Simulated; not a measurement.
KMgF3: stress against strain

KMgF3 (cubic perovskite, Pm-3m, 13.327 Å³/atom at rest) under an equal strain ε in the (111) plane with the normal axis free, as in a coherent film. PBE in a plane-wave DFT program (PAW, default set), 420 eV, 8×8×8 Γ-centred mesh, Fermi-Dirac smearing 0.05 eV; ions are relaxed within the symmetry of each cell. Stress is positive for a compressed cell.

Here s stands for strain and y for stress xx.

| strain (%) | stress xx (GPa) |
|---|---|
| -2.50 | ? |
| -1.00 | 1.45 |
| -0.50 | 0.72 |
| 0.00 | 0.01 |
| 0.50 | -0.68 |
| 1.00 | -1.35 |

Question: Fit y against s with a straight line, and predict the withheld value at s = -2.50.

Answer: Means: s 0, y 0.030. About the means, the sum of products is -3.5000 and the sum of squares of s is 2.5000; the slope is their ratio. Least squares gives y = 0.030 - 1.4000·s. Residuals (row less fit): 0.020, -0.010, -0.020, -0.010, 0.020; standard error 0.022 (degrees of freedom: 3). The slope gives the biaxial elastic modulus of this plane = 140 ± 1.4 GPa. At the withheld row, y = 0.030 - 1.4000 × (-2.5) = 3.530 GPa. The calculation gives 3.83 GPa, 0.300 GPa above the prediction (5.8 % of the range of y with the withheld value counted in). The row lies outside the fitted rows, so this is an extrapolation. From the scatter of the fitted rows alone, a prediction at this place has a standard error of 0.042 GPa, so the miss is 7.1 times that.

One order more, fitted to all 11 runs of the series, follows each within 0.01, so the miss is the next term of a smooth law. The primitive cell can neither tilt nor turn polar against its symmetry, as such crystals can under strain. Rows are the converged runs of the series near zero and its far end; series whose fitted rows scatter by over a few per cent of the range, as at a crossing or softening among them, aren't shown in this form. Most that stay on the fit to the last digits aren't either.
